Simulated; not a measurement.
# Refining one setting for a (111) slab of TiPbO3 (cut from a parent of space group no. 221; 15 atoms in the cell)

```yaml
crystal:
  lattice:
    - [5.53057, 0.00000, 0.00000]
    - [2.76529, 4.78962, 0.00000]
    - [0.00000, 0.00000, 21.72890]
  atoms:
    - { symbol: Ti, position: [0.63860, 0.30570, 0.36817] }
    - { symbol: Ti, position: [0.30527, 0.97237, 0.47364] }
    - { symbol: Ti, position: [0.97193, 0.63903, 0.57910] }
    - { symbol: Pb, position: [0.97193, 0.63903, 0.42090] }
    - { symbol: Pb, position: [0.63860, 0.30570, 0.52636] }
    - { symbol: Pb, position: [0.30527, 0.97237, 0.63183] }
    - { symbol: O, position: [0.97193, 0.13903, 0.42090] }
    - { symbol: O, position: [0.47193, 0.13903, 0.42090] }
    - { symbol: O, position: [0.47193, 0.63903, 0.42090] }
    - { symbol: O, position: [0.63860, 0.80570, 0.52636] }
    - { symbol: O, position: [0.13860, 0.80570, 0.52636] }
    - { symbol: O, position: [0.13860, 0.30570, 0.52636] }
    - { symbol: O, position: [0.30527, 0.47237, 0.63183] }
    - { symbol: O, position: [0.80527, 0.47237, 0.63183] }
    - { symbol: O, position: [0.80527, 0.97237, 0.63183] }
```

Level of theory: PBE, PAW files (plane waves).

The starting cell comes from a database of computed structures (which also holds hypothetical and non-ambient phases and stackings), without a prior relaxation at this level. The slab is cut from that crystal, and its faces are unrelaxed. Its lattice was rescaled in the plane by a random factor within 2.5 % of one. Spin polarisation is off, so a magnetic state, if there is one, cannot be reached. The two faces of this cut differ, and no dipole correction was used. In the base run, forces exceed 1 eV/Å. Without a gap this mesh is coarse (it stands for a supercell whose shortest in-plane vector is 17 Å).

Held fixed: basis.ecutwfc = 420 eV; kpoints.mp_grid.grid = 3 3 1; hamiltonian.xc = pbe; hamiltonian.pseudopotentials = {kind: paw} (the program's default PAW files); scf.occupations.method = cold; scf.occupations.width = 0.2 eV.

ΔF is the free energy per atom less that of the last row (28.0).

```
vacuum between outermost atoms (Å)  ΔF (meV/atom)  largest force (eV/Å)  plane waves  iterations
----------------------------------  -------------  --------------------  -----------  ----------
3.0                                        -166.5                 4.909         4553          12
4.0                                         -61.3                 4.899         5073          19
5.0                                         -25.6                 5.531         5519          23
6.0                                         -14.1                 5.830         6087          18
8.0                                          -7.0                 5.978         7113          19
10.0                                         -4.4                 6.018         8141          21
12.0                                         -3.0                 6.036         9143          20
15.0                                        -1.86                 6.050        10725          20
16.0                                        -1.58                 6.053        11269          18
18.0                                        -1.13                 6.058        12307          18
22.0                                        -0.53                 6.064        14349          18
28.0                                         0.00                 6.068        17525          19
```

Energy within 10 meV/atom of the last row: from vacuum between outermost atoms (Å) = 8.0 on; the one before it is off by 14 meV/atom.

Keys are those of the program.
